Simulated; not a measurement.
# rock-salt TiN (1 1 1) on wurtzite AlN (1 0 0) (film strained to the substrate, started from cuts of the bulks and a machine-learned relaxation; slabs Al10N10 and N8Ti8)

A periodic stack without vacuum, rock-salt TiN (1 1 1) on wurtzite AlN (1 0 0) (film strained to the substrate, started from cuts of the bulks and a machine-learned relaxation; slabs Al10N10 and N8Ti8): substrate slab Al10N10, film N8Ti8, surface cells [[0, 1], [-1, 0]] and [[-1, 2], [-1, 0]], film strained by -3.5 and +4.2 %, outermost planes AlN/AlN and N/Ti as cut, which need not be the usual terminations; both slabs keep their 1:1 formulas.

The start was prepared with a machine-learned potential, and the result is one local minimum, with the in-plane cell held and forces under 0.04 eV/Å; the film can end far from its bulk form.

Level of theory: PBE (plane waves to 420 eV, PAW). No spin–orbit coupling; the runs are not spin-polarised; PBE gaps are too small against experiment. Its k-point mesh 6×10×1, Fermi–Dirac width 0.05 eV.

| Item | Result |
|---|---|
| interface area | 15.7 Å² |
| period | 24.54 Å |
| heights between the nearest atoms of the two slabs at the two interfaces | 1.81 and 2.05 Å |
| Al–Ti contacts across the interfaces within 1.22 times the sum of covalent radii | 8, mean 3.07 Å |
| N–Ti contacts across the interfaces within 1.22 times the sum of covalent radii | 2, mean 2.01 Å |
| Al–N contacts across the interfaces within 1.22 times the sum of covalent radii | 1, mean 1.94 Å |
| estimate of the barrier | withheld, since the two interfaces are unlike |

```xyz
36
Lattice="5.0183 -0.0008 0.0044 0.0000 3.1300 0.0660 2.5274 1.0408 24.5690" Properties=species:S:1:pos:R:3 pbc="T T T"
Al     2.3121     1.7429     2.0274
Al     4.8085     3.3255     1.2201
N      4.2138     1.7414     2.0909
N      1.7110     3.3264     1.1880
Al     2.3201     3.2496     4.7946
Al     4.8354     1.7029     3.8854
N      4.2349     3.2491     4.8094
N      1.7259     1.7038     3.8562
Al     2.3189     1.6266     7.4832
Al     4.8288     3.2105     6.6112
N      4.2328     1.6266     7.4738
N      1.7252     3.2108     6.6103
Al     2.3195     3.1336    10.2369
Al     4.8243     1.5880     9.2746
N      4.2292     3.1343    10.1947
N      1.7219     1.5878     9.3001
Al     2.2810     1.5105    12.9303
Al     4.8220     3.0957    11.9939
N      4.2021     1.5136    12.7722
N      1.7007     3.0945    12.0656
N      2.3620     1.4686    14.8685
N      5.0610     3.0242    15.3307
N      5.9968     1.4121    17.4832
N      3.3270     2.9747    17.6437
N      4.2649     1.3614    19.8825
N      6.7299     2.9256    19.9367
N      2.6109     1.3102    22.3007
N      5.0699     2.8728    22.4335
Ti     6.7899     3.0055    16.2001
Ti     4.2760     1.4711    14.7430
Ti     5.1102     2.9541    18.5958
Ti     2.6380     1.3881    18.6194
Ti     3.4197     2.9000    21.1632
Ti     5.8979     1.3346    21.1372
Ti     6.7936     2.8521    23.3894
Ti     4.2399     1.2814    23.6379
```
